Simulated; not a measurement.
WO3 (P6/mmm, No. 191, 12 atoms in the cell; start COD 1004057; the formula has other measured phases) was calculated with r²SCAN (PAW).

Settings: plane-wave cutoff 560 eV, 6×6×10 k mesh (along the axes of the cell as run), Fermi–Dirac smearing 0.01 eV, no spin polarisation, scalar-relativistic PAW data made under PBE.

Cell (relaxed at this level):

Space group P6/mmm (No. 191); a = 7.3813 Å, b = 7.3813 Å, c = 3.7969 Å, α = 90.00°, β = 90.00°, γ = 120.00°

| atom | site | symmetry | x | y | z |
|---|---|---|---|---|---|
| W | 3f | mmm | 0.0000 | 0.5000 | 0.0000 |
| O | 3g | mmm | 0.5000 | 0.5000 | 0.5000 |
| O | 6l | mm2 | 0.2142 | 0.4284 | 0.0000 |

### Question
What does this level give for the band gap and Γ–Γ gap?

### Answer

* **band gap**: 0.98 eV (on the SCF k mesh)
* **Γ–Γ gap**: 2.05 eV

Note: the relaxation could not lower the start's symmetry, so the cell can be a saddle point above a distorted one.

Spin–orbit coupling is not included.

The result took about 4 core-minutes (a rough figure).
